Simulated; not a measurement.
# Pressure series in Mg3Sb2

The reference is Mg₃Sb₂ (space group P-3m1, No. 164; a = 4.5959 Å, c = 7.2716 Å).

Cell and atoms are relaxed at each pressure.

Levels (PAW): PBE (420 eV, scalar-relativistic without spin-orbit coupling); r2SCAN (500 eV, spin-orbit coupling left out).

The base cell above is that of PBE; each level relaxes its own structures.

| case | volume per atom, PBE | volume per atom, r2SCAN |
|---|---|---|
| pressure −2 GPa | 28.08 Å³ | 27.48 Å³ |
| pressure −1 GPa | 27.29 Å³ | 26.79 Å³ |
| pressure 1.8 GPa | 25.57 Å³ | 25.25 Å³ |
| pressure 4.2 GPa | 24.46 Å³ | 24.22 Å³ |
| pressure 9 GPa | 22.78 Å³ | 22.65 Å³ |
| pressure 18 GPa | 20.66 Å³ | 20.61 Å³ |
| pressure 30 GPa | 18.81 Å³ | 18.81 Å³ |
| pressure 45 GPa | 17.23 Å³ | 17.25 Å³ |
| pressure 60 GPa | 16.09 Å³ | 16.12 Å³ |

The two levels differ by at most about 0.60 Å³. They put the cases in the same order.

Load acts through the strain it causes; cell and atoms are relaxed under it. Whether these cells are dynamically stable was not tested. No other phases were tried under pressure. The final runs are not spin-polarised.
